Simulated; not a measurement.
Start of a relaxation of TiAl (1 0 1) on monoclinic HfO2 (1 0 0) (film strained to the substrate, started from cuts of the bulks and a machine-learned relaxation; slabs O20Hf8 and Ti8Al8, which can lie off the formulas), prepared with a machine-learned potential:

```yaml
crystal:
  lattice:
    - [5.35245, 0.00000, -0.03942]
    - [0.00000, 5.21201, 0.11072]
    - [-2.39798, 0.04600, 20.38195]
  atoms:
    - { symbol: O, position: [0.48492, 0.91286, 0.06988] }
    - { symbol: O, position: [0.87475, 0.20689, 0.02457] }
    - { symbol: O, position: [0.37343, 0.41621, 0.03115] }
    - { symbol: O, position: [0.98006, 0.72962, 0.06488] }
    - { symbol: Hf, position: [0.33678, 0.61454, 0.11326] }
    - { symbol: Hf, position: [0.90310, 0.51270, 0.22569] }
    - { symbol: Hf, position: [0.40268, 0.09886, 0.22525] }
    - { symbol: Hf, position: [0.83281, 0.02197, 0.11456] }
    - { symbol: O, position: [0.44027, 0.87636, 0.31286] }
    - { symbol: O, position: [0.74989, 0.22642, 0.28009] }
    - { symbol: O, position: [0.25106, 0.37543, 0.27977] }
    - { symbol: O, position: [0.94167, 0.71920, 0.31325] }
    - { symbol: O, position: [0.60414, 0.32185, 0.15936] }
    - { symbol: O, position: [0.64114, 0.80266, 0.18789] }
    - { symbol: O, position: [0.13572, 0.81798, 0.18525] }
    - { symbol: O, position: [0.10048, 0.30371, 0.15872] }
    - { symbol: Hf, position: [0.28591, 0.58576, 0.36326] }
    - { symbol: Hf, position: [0.84932, 0.48820, 0.47452] }
    - { symbol: Hf, position: [0.34935, 0.07444, 0.47462] }
    - { symbol: Hf, position: [0.78529, 0.99971, 0.36325] }
    - { symbol: O, position: [0.39758, 0.84524, 0.55921] }
    - { symbol: O, position: [0.63071, 0.27622, 0.53297] }
    - { symbol: O, position: [0.13100, 0.27333, 0.53277] }
    - { symbol: O, position: [0.89697, 0.69290, 0.56019] }
    - { symbol: O, position: [0.55704, 0.29641, 0.40710] }
    - { symbol: O, position: [0.58576, 0.78549, 0.43387] }
    - { symbol: O, position: [0.08567, 0.78506, 0.43431] }
    - { symbol: O, position: [0.05737, 0.28009, 0.40687] }
    - { symbol: Ti, position: [0.92475, 0.28236, 0.61599] }
    - { symbol: Ti, position: [0.42590, 0.24399, 0.61759] }
    - { symbol: Al, position: [0.67764, 0.77051, 0.62409] }
    - { symbol: Al, position: [0.17874, 0.76966, 0.62396] }
    - { symbol: Ti, position: [0.99598, 0.97801, 0.73351] }
    - { symbol: Ti, position: [0.49866, 0.97228, 0.73749] }
    - { symbol: Al, position: [0.74637, 0.47004, 0.73454] }
    - { symbol: Al, position: [0.24735, 0.47238, 0.73355] }
    - { symbol: Ti, position: [0.05873, 0.67082, 0.84831] }
    - { symbol: Ti, position: [0.56186, 0.66371, 0.85077] }
    - { symbol: Al, position: [0.80513, 0.16065, 0.85025] }
    - { symbol: Al, position: [0.30259, 0.16990, 0.84798] }
    - { symbol: Ti, position: [0.09951, 0.37528, 0.96124] }
    - { symbol: Ti, position: [0.59982, 0.36876, 0.96254] }
    - { symbol: Al, position: [0.88592, 0.85092, 0.97493] }
    - { symbol: Al, position: [0.37333, 0.87555, 0.95913] }
```

Calculation: PBE (plane waves to 420 eV, PAW). Spin–orbit coupling is left out; the runs are not spin-polarised. Its k-point mesh 5×5×1, Fermi–Dirac width 0.05 eV.

Held fixed: cell quantities a, b, gamma; free forces relaxed under 0.04 eV/Å.

Problem. What does it relax into, and how much energy is released?

Solution. The energy falls by 0.993 eV, and the end has space group P1.

```yaml
crystal:
  lattice:
    - [5.35205, 0.00059, -0.07648]
    - [-0.00059, 5.21288, 0.05646]
    - [-2.53995, -0.16293, 20.24086]
  atoms:
    - { symbol: O, position: [0.47278, 0.87979, 0.05898] }
    - { symbol: O, position: [0.86670, 0.15876, 0.01966] }
    - { symbol: O, position: [0.38220, 0.39402, 0.03056] }
    - { symbol: O, position: [0.96980, 0.70267, 0.05847] }
    - { symbol: Hf, position: [0.32717, 0.58916, 0.11180] }
    - { symbol: Hf, position: [0.89215, 0.49841, 0.22450] }
    - { symbol: Hf, position: [0.39143, 0.08597, 0.22455] }
    - { symbol: Hf, position: [0.82359, 0.99925, 0.11212] }
    - { symbol: O, position: [0.43647, 0.87045, 0.31195] }
    - { symbol: O, position: [0.74503, 0.21408, 0.27914] }
    - { symbol: O, position: [0.24477, 0.37000, 0.27814] }
    - { symbol: O, position: [0.93649, 0.71120, 0.31216] }
    - { symbol: O, position: [0.59417, 0.29765, 0.15789] }
    - { symbol: O, position: [0.62188, 0.78311, 0.18181] }
    - { symbol: O, position: [0.11909, 0.80482, 0.18221] }
    - { symbol: O, position: [0.09023, 0.28799, 0.15560] }
    - { symbol: Hf, position: [0.28813, 0.58400, 0.36366] }
    - { symbol: Hf, position: [0.85331, 0.49546, 0.47635] }
    - { symbol: Hf, position: [0.35348, 0.08247, 0.47654] }
    - { symbol: Hf, position: [0.78820, 0.99684, 0.36364] }
    - { symbol: O, position: [0.40611, 0.87197, 0.56529] }
    - { symbol: O, position: [0.64463, 0.28394, 0.53699] }
    - { symbol: O, position: [0.14338, 0.29077, 0.53693] }
    - { symbol: O, position: [0.90588, 0.70506, 0.56482] }
    - { symbol: O, position: [0.55702, 0.29680, 0.40856] }
    - { symbol: O, position: [0.59093, 0.78859, 0.43482] }
    - { symbol: O, position: [0.09161, 0.79028, 0.43487] }
    - { symbol: O, position: [0.05796, 0.28294, 0.40850] }
    - { symbol: Ti, position: [0.93747, 0.33026, 0.61899] }
    - { symbol: Ti, position: [0.43746, 0.26088, 0.62101] }
    - { symbol: Al, position: [0.69041, 0.79787, 0.62563] }
    - { symbol: Al, position: [0.18720, 0.79572, 0.62578] }
    - { symbol: Ti, position: [0.99465, 0.99462, 0.73264] }
    - { symbol: Ti, position: [0.49796, 0.00218, 0.74038] }
    - { symbol: Al, position: [0.74595, 0.49079, 0.73405] }
    - { symbol: Al, position: [0.24796, 0.49171, 0.73422] }
    - { symbol: Ti, position: [0.06264, 0.69383, 0.85530] }
    - { symbol: Ti, position: [0.56308, 0.68658, 0.85260] }
    - { symbol: Al, position: [0.80674, 0.18455, 0.84814] }
    - { symbol: Al, position: [0.30512, 0.18629, 0.84946] }
    - { symbol: Ti, position: [0.10787, 0.33339, 0.95991] }
    - { symbol: Ti, position: [0.60679, 0.36708, 0.96010] }
    - { symbol: Al, position: [0.88391, 0.84043, 0.97117] }
    - { symbol: Al, position: [0.37734, 0.86229, 0.96536] }
```
